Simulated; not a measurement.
(SiC)4/(GaN)4 wurtzite (10-10) superlattice on SiC -3.0% (SiC held in this type, which need not be the stable form), space group Pmc2_1.

The geometry comes from a PBE relaxation.

```yaml
crystal:
  lattice:
    - [2.99918, 0.00000, 0.00000]
    - [0.00000, 4.92200, 0.00000]
    - [0.00000, 0.00000, 22.42528]
  atoms:
    - { symbol: Si, position: [0.00000, 0.99243, 0.00030] }
    - { symbol: C, position: [0.00000, 0.36425, 0.00227] }
    - { symbol: Si, position: [0.50000, 0.48665, 0.04174] }
    - { symbol: C, position: [0.50000, 0.86480, 0.04014] }
    - { symbol: Si, position: [0.50000, 0.98789, 0.12035] }
    - { symbol: C, position: [0.50000, 0.36607, 0.12127] }
    - { symbol: Si, position: [0.00000, 0.48733, 0.16210] }
    - { symbol: C, position: [0.00000, 0.86583, 0.16137] }
    - { symbol: Si, position: [0.00000, 0.98733, 0.24100] }
    - { symbol: C, position: [0.00000, 0.36583, 0.24173] }
    - { symbol: Si, position: [0.50000, 0.48789, 0.28275] }
    - { symbol: C, position: [0.50000, 0.86607, 0.28183] }
    - { symbol: Si, position: [0.50000, 0.98665, 0.36136] }
    - { symbol: C, position: [0.50000, 0.36480, 0.36296] }
    - { symbol: Si, position: [0.00000, 0.49243, 0.40280] }
    - { symbol: C, position: [0.00000, 0.86425, 0.40083] }
    - { symbol: Ga, position: [0.00000, 0.99822, 0.48361] }
    - { symbol: N, position: [0.00000, 0.39270, 0.47993] }
    - { symbol: Ga, position: [0.50000, 0.50699, 0.52849] }
    - { symbol: N, position: [0.50000, 0.89457, 0.53250] }
    - { symbol: Ga, position: [0.50000, 0.00590, 0.61461] }
    - { symbol: N, position: [0.50000, 0.39376, 0.61111] }
    - { symbol: Ga, position: [0.00000, 0.50660, 0.65858] }
    - { symbol: N, position: [0.00000, 0.89401, 0.66188] }
    - { symbol: Ga, position: [0.00000, 0.00660, 0.74452] }
    - { symbol: N, position: [0.00000, 0.39401, 0.74122] }
    - { symbol: Ga, position: [0.50000, 0.50590, 0.78849] }
    - { symbol: N, position: [0.50000, 0.89376, 0.79199] }
    - { symbol: Ga, position: [0.50000, 0.00699, 0.87461] }
    - { symbol: N, position: [0.50000, 0.39457, 0.87060] }
    - { symbol: Ga, position: [0.00000, 0.49822, 0.91949] }
    - { symbol: N, position: [0.00000, 0.89270, 0.92317] }
```

Level of theory: HSE06 (plane waves to 420 eV, PAW). Spin–orbit coupling is left out. Its k-point mesh 6×4×1, Fermi–Dirac width 0.01 eV. HSE06 ran on meshes of its own (6×4×1); its edges and gaps are taken over the mesh and over extra points off it, mostly where PBE has its edges.

Problem. List the levels next to the gap at (0.000, 0.000, 0.500) of this cell's own (folded) zone, from the top of the valence band (the table ends after a fixed count of bands, which can cut a degenerate set).

Solution. 
| band | E − E_v (eV) |
|---|---|
| v4 | -0.567 |
| v3 | -0.260 |
| v2 | -0.184 |
| v1 | 0.000 |
| c1 | 3.061 |
| c2 | 4.251 |
| c3 | 4.301 |
| c4 | 4.632 |
